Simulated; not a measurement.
Some atoms of an NVE trajectory of NiSi2 (fluorite type), cell Si64Ni32, started from the crystal [in the run: it stayed crystalline; mean temperature 624 K (target 640 K); density 4.59 g/cm³, volume +5 % from the start crystal's]; time step 2.0 fs, velocity Verlet. Calculation: PBE (plane waves, PAW). On the run's last frame a denser k-mesh moved the forces by 0.038 eV/Å rms, the static pressure by -0.28 GPa and the free energy by -6 meV/atom, which is about how far such values are converged.

```
atom  mass (u)                  x y z (Å)                      v (Å/fs)                 F (eV/Å)
----  --------  -------------------------  ----------------------------  -----------------------
Si5     28.085    3.88654 4.12709 1.52073  -0.000755 0.003438 -0.002412  -0.7924 -0.3162 -0.5270
Ni9     58.693  -0.31533 -0.01957 0.24150    0.001615 0.005354 0.000406   0.2081 -0.6683 -1.0057
Si20    28.085    3.80768 4.11556 9.73326  -0.004545 -0.011140 0.008538    -1.3227 1.0819 0.8778
Si42    28.085    3.65762 6.82853 6.86074  -0.000473 -0.004758 0.002302     0.3393 0.2285 0.0120
```

Q: Give their positions one step later.

A: x' = x + vΔt + FΔt²/(2m), with 1 eV/(Å·u) = 0.0096485 Å/fs².
| atom | x' y' z' (Å) |
|---|---|
| Si5 | 3.88448 4.13374 1.51555 |
| Ni9 | -0.31203 -0.00909 0.24199 |
| Si20 | 3.79768 4.09402 9.75094 |
| Si42 | 3.65691 6.81917 6.86535 |
